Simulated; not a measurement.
Given:

```xyz
2
Lattice="0.0000 2.9958 3.0857 2.9958 0.0000 3.0857 2.9958 2.9958 0.0000" Properties=species:S:1:pos:R:3 pbc="T T T"
Hg     0.0000     0.0000     0.0000
S      1.4979     1.4979     1.5428
```

No spin polarisation.

The values are results of DFT with PBE, PAW potentials and a 420 eV plane-wave cutoff, spin-orbit coupling left out, not measurements. Settings: 10×10×10 k-points, 0.05 eV Fermi–Dirac smearing.

Question: Predict the space group.

Answer: I-4m2 (No. 119).

Question: What pressure (mean of the normal stresses, compression positive) does the calculation give?

Answer: -1.4 GPa.

Question: Predict the band gap.

Answer: Zero.

The mesh was chosen for an insulator and is coarse for the gapless case. With Hg present, leaving out spin-orbit coupling can change the band edges. The cells carry an imposed strain or load. No phonon test of stability was made. All final runs are without spin polarisation. The cell was made from HgS in the zinc blende structure (space group F-43m, No. 216) by this change: uniaxial strain ε_zz = +3.00 %. The zero or small gap of HgS can change with the level of theory.
